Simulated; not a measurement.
A run: non-magnetic CoSn in its 6-atom cell, reached from an antiferromagnetic 12-atom start (↑↓↑↓↑↓, q = (0, 0, 1/2)) that lost its moments; plane-wave PAW DFT at the r2SCAN level (500 eV), no spin-orbit coupling.

Input:

Input:
```yaml
crystal:
  lattice:
    - [5.2422457739, 0, 0]
    - [-2.621122887, 4.5399180131, 0]
    - [0, 0, 4.1873652008]
  atoms:
    - { symbol: Co, position: [0.5, 0, 0] }
    - { symbol: Co, position: [0.5, 0.5, 0] }
    - { symbol: Co, position: [0, 0.5, 0] }
    - { symbol: Sn, position: [0, 0, 0] }
    - { symbol: Sn, position: [0.3333333333, 0.6666666667, 0.5] }
    - { symbol: Sn, position: [0.6666666667, 0.3333333333, 0.5] }
basis: { ecutwfc: 500, ecutrho_ratio: 4, xc_grid: 4, fft_grid_basis: typed }
kpoints: { mp_grid: { grid: [10, 10, 11] } }
hamiltonian:
  xc: r2scan
  dispersion: none
  pseudopotentials: { kind: paw }
scf: { occupations: { method: fermi_dirac, width: 0.05 }, convergence: { dr2_threshold: 0.0000000006 } }
output: { forces: true, stress: true }
checkpoint: { write: state.ck, write_every: 1000 }
```

Output (explanatory and most iteration lines left out):

```
Pseudopotential: Co, paw, valence charge 17
Pseudopotential: Sn, paw, valence charge 14
Crystal: 6 atoms, lattice volume = 99.657 Å³
Basis set: ecut = 500 eV, 2583 PW (Γ), exchange–correlation on 160×160×128 points (64 copies of the dense FFT grid, shifted against one another)
Bands: 53, of which v1, the nominal top of the filled ones, is band 47 counted from 1 (46 counted from 0)
Symmetry: 24 space group operations
Space group: P6/mmm (ITA 191), of the structure as read, at distance tolerance 4.6e-5 Å
k-points: 84 of 1100
Functional: x = r2scan, c = r2scan; τ floored in thin density (d = 2e-4 eV/Å³)
SCF iter   1: F=—  HF=-33510.112789 eV  |F-HF|=—  |Δ(HF+E_count)|=         —  Δρ=2.60e-2  dr2=6.32e-1  dr2_τ=1.33e-1  ethr=1.77e-3  ⟨swp⟩=6.3  Hψ=17180  notcnv=0  defer=2
SCF iter   2: F=—  HF=-33510.306518 eV  |F-HF|=—  |Δ(HF+E_count)|=   1.94e-1  Δρ=3.39e-2  dr2=8.78e-1  dr2_τ=6.07e-3  ethr=6.79e-4  ⟨swp⟩=3.0  Hψ=7582  notcnv=0  defer=49
SCF 1 converged in 9 iterations: F = -33510.210938 eV  dr2 = 7.75e-11
SCF converged after 9 iterations
Free energy (F): -33510.210938 eV
Internal energy: -33510.186200 eV  (E = F + TS)
E sigma→0 (E₀):  -33510.198569 eV
Entropy (-TS):   -0.024738 eV (-4.123 meV/atom)
Fermi energy:    15.063177 eV
--- Forces (eV/Å), atoms counted from 1 ---
  atom   1  Co     0.00000000    -0.00000000     0.00000000
  atom   2  Co     0.00000000    -0.00000000     0.00000000
  atom   3  Co    -0.00000000     0.00000000     0.00000000
  atom   4  Sn    -0.00000000     0.00000000     0.00000000
  atom   5  Sn    -0.00000000    -0.00000000     0.00000000
  atom   6  Sn     0.00000000     0.00000000     0.00000000
--- Stress (GPa, compression-positive) ---
       -0.031857      -0.000000       0.000000
       -0.000000      -0.031857       0.000000
        0.000000       0.000000       0.016223
  P = ⅓ Tr σ = -0.0158 GPa (-0.158 kbar)
```

No phonon test of stability was made. Seeded moments were not kept for ↑↓↑↓↑↓ start, q = (0, 0, 1/2), 12 atoms. All final runs are without spin polarisation. The 12-atom start was CoSn (space group P6/mmm, No. 191) doubled along c, with Co moments parallel within each layer and antiparallel between layers. With the moments gone, the 6-atom cell describes the same crystal, and it is the one run here.
